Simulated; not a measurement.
Start of a relaxation of (Ti,W)N alloy cell TiWN2 (rock salt start), prepared with a machine-learned potential:

```yaml
crystal:
  lattice:
    - [0.00000, 4.33510, 4.33280]
    - [4.33510, 0.00000, 4.33280]
    - [4.33510, 4.33510, 0.00000]
  atoms:
    - { symbol: W, position: [0.00000, 0.00000, 0.00000] }
    - { symbol: W, position: [0.00000, 0.00000, 0.50000] }
    - { symbol: Ti, position: [0.00000, 0.50000, 0.00000] }
    - { symbol: Ti, position: [0.00000, 0.50000, 0.50000] }
    - { symbol: Ti, position: [0.50000, 0.00000, 0.00000] }
    - { symbol: Ti, position: [0.50000, 0.00000, 0.50000] }
    - { symbol: W, position: [0.50000, 0.50000, 0.00000] }
    - { symbol: W, position: [0.50000, 0.50000, 0.50000] }
    - { symbol: N, position: [0.25000, 0.25000, 0.25000] }
    - { symbol: N, position: [0.25000, 0.25000, 0.75000] }
    - { symbol: N, position: [0.25000, 0.75000, 0.25000] }
    - { symbol: N, position: [0.25000, 0.75000, 0.75000] }
    - { symbol: N, position: [0.75000, 0.25000, 0.25000] }
    - { symbol: N, position: [0.75000, 0.25000, 0.75000] }
    - { symbol: N, position: [0.75000, 0.75000, 0.25000] }
    - { symbol: N, position: [0.75000, 0.75000, 0.75000] }
```

Method: PBE (plane waves to 420 eV, PAW). Spin–orbit coupling is left out; the runs are not spin-polarised. Its k-point mesh 5×5×5, Fermi–Dirac width 0.05 eV.

Held fixed: nothing of the cell; free forces relaxed under 0.03 eV/Å.

Problem. What does it relax into, and how much energy is released?

Solution. The energy falls by 0.114 eV, and the end has space group P4/mmm, which the start had and the run cannot lower.

```yaml
crystal:
  lattice:
    - [0.00000, 4.29969, 4.28715]
    - [4.29969, 0.00000, 4.28715]
    - [4.29969, 4.29969, 0.00000]
  atoms:
    - { symbol: W, position: [0.00000, 0.00000, 0.00000] }
    - { symbol: W, position: [0.00000, 0.00000, 0.50000] }
    - { symbol: Ti, position: [0.00000, 0.50000, 0.00000] }
    - { symbol: Ti, position: [0.00000, 0.50000, 0.50000] }
    - { symbol: Ti, position: [0.50000, 0.00000, 0.00000] }
    - { symbol: Ti, position: [0.50000, 0.00000, 0.50000] }
    - { symbol: W, position: [0.50000, 0.50000, 0.00000] }
    - { symbol: W, position: [0.50000, 0.50000, 0.50000] }
    - { symbol: N, position: [0.25000, 0.25000, 0.25000] }
    - { symbol: N, position: [0.25000, 0.25000, 0.75000] }
    - { symbol: N, position: [0.25000, 0.75000, 0.25000] }
    - { symbol: N, position: [0.25000, 0.75000, 0.75000] }
    - { symbol: N, position: [0.75000, 0.25000, 0.25000] }
    - { symbol: N, position: [0.75000, 0.25000, 0.75000] }
    - { symbol: N, position: [0.75000, 0.75000, 0.25000] }
    - { symbol: N, position: [0.75000, 0.75000, 0.75000] }
```
